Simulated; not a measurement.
The parent structure is MoS2 (space group P6_3/mmc, No. 194; a = 3.149 Å, c = 12.089 Å; layered, stacked along the Cartesian z axis). Axes: x lies along a and z along c of the hexagonal cell.

Computed with Kohn–Sham DFT with the PBE-D3(BJ) functional, run with PAW and 420 eV plane waves, no SOC.

Before the change:

The hole mass is 1.0 mₑ along c, 0.61 mₑ across (at Γ). The band gap is 0.77 eV.

Perturbation: a pure shear with ε_xz = ε_zx = 0.0033; the atoms relax in the strained cell.

### Question
Predict the new hole mass, energy relative to the base, stress and band gap.

### Answer
The hole mass becomes 1.0 mₑ along z, 0.61 mₑ across (at Γ) (base: 1.0 mₑ along c, 0.61 mₑ across (at Γ)); the energy is nearly the same; the stress (xx, yy, zz, yz, xz, xy; compression positive) comes out as (0.00, 0.00, 0.01, 0.00, -0.16, 0.00) GPa; the band gap is nearly the same (0.77 eV against 0.78 eV).

Effective masses come from finite differences of ±0.01 Å⁻¹. No phonon test of stability was made.
